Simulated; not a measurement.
Formation energies of neutral defects against the elements (graphite for carbon, diatomic gases, S8), in bcc Mo (eV), each at one geometry relaxed with PBE and evaluated with PBE, r2SCAN. Details: 54-site cell; 4×4×4 shifted k-points; no spin–orbit coupling; no Hubbard U; not converged in cell size; the relaxation kept the symmetry of the starting site.

| defect | PBE | r2SCAN |
|---|---|---|
| Ti on the Mo site | -0.72 | -0.77 |
| Mo vacancy | 2.96 | 3.29 |
| Al on the Mo site | -0.49 | -0.55 |
| Cu on the Mo site | 1.04 | 1.19 |
| W on the Mo site | -0.01 | 0.00 |
| S on the Mo site | 1.08 | 1.27 |
| Pd on the Mo site | 0.77 | 0.88 |
| Ta on the Mo site | -0.43 | -0.52 |
| P on the Mo site | -0.05 | 0.10 |

PBE less r2SCAN: over the 9 rows with both numbers (drawn at random from the settled rows of this host; unsettled states are left out), mean -0.08 eV, median -0.12 eV, mean size 0.13 eV, from -0.33 to 0.09 eV.
